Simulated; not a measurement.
**A computed series for MgSe: response to strain**

Start from MgSe in the rock salt structure (space group Fm-3m, No. 225).

```
CELL_PARAMETERS angstrom
      0.00000     2.75402     2.75402
      2.75402     0.00000     2.75402
      2.75402     2.75402     0.00000
ATOMIC_POSITIONS crystal
  Mg 0.00000 0.00000 0.00000
  Se 0.50000 0.50000 0.50000
```

Cartesian axes are those of the cell as printed.

Strains are applied to the cell and any free atomic positions relax; under biaxial strain the out-of-plane vector relaxes too.

Level of theory: PBE/PAW, no spin-orbit coupling.

```csv
"biaxial strain, plane normal [001], relaxed out of plane (%)",out-of-plane strain (%)
0,0.00
0.5,-0.28
1,-0.58
1.5,-0.86
2,-1.14
2.5,?
3,-1.67
```

Q: Fit ε⊥ = −νε + γε² (strains in %) to the rows shown and predict the withheld row.

A: Least squares on the printed values gives ν = 0.59 (the biaxial Poisson response) and γ = 0.010 (largest residual 0.01 %); this predicts -1.41 %, and the run gives -1.41 %, in agreement.

Whether these cells are dynamically stable was not tested.
